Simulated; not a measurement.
The reference is Co$_{3}$Mo (space group P6_3/mmc, No. 194; weakly magnetic (sensitive to the mesh)).

```yaml
crystal:
  lattice:
    - [5.03888, 0.00000, 0.00000]
    - [-2.51944, 4.36380, 0.00000]
    - [0.00000, 0.00000, 4.02988]
  atoms:
    - { symbol: Co, position: [0.83821, 0.67642, 0.25000] }
    - { symbol: Co, position: [0.16179, 0.32358, 0.75000] }
    - { symbol: Co, position: [0.16179, 0.83821, 0.75000] }
    - { symbol: Co, position: [0.83821, 0.16179, 0.25000] }
    - { symbol: Co, position: [0.32358, 0.16179, 0.25000] }
    - { symbol: Co, position: [0.67642, 0.83821, 0.75000] }
    - { symbol: Mo, position: [0.33333, 0.66667, 0.25000] }
    - { symbol: Mo, position: [0.66667, 0.33333, 0.75000] }
```

Cartesian axes are those of the cell as printed.

The values are results of an electronic-structure code, PBEsol, PAW, cutoff 420 eV, without spin-orbit coupling, not measurements.

Before the change:

The pressure is 0.0 GPa and the band gap is zero. The shortest interatomic distance is 2.446 Å.

Perturbation: a pure shear with ε_xz = ε_zx = 0.0049; the atoms relax in the strained cell.

Task: What does the calculation give for the energy relative to the base, pressure, band gap and shortest interatomic distance after the change?

Result: The energy goes up by 0.4 meV/atom; the pressure (mean of the normal stresses, compression positive) remains 0.0 GPa; the band gap is still zero; the shortest interatomic distance stays 2.446 Å.

Other magnetic orders, which the real material may have, were not ruled out. Without a gap, meshes like the base's 11×11×12 leave anisotropic stresses uncertain by several tenths of a GPa, and small strain energies with them. No phonon test of stability was made. Starting moments died away, wholly or in part, for the base; another magnetic solution may exist.
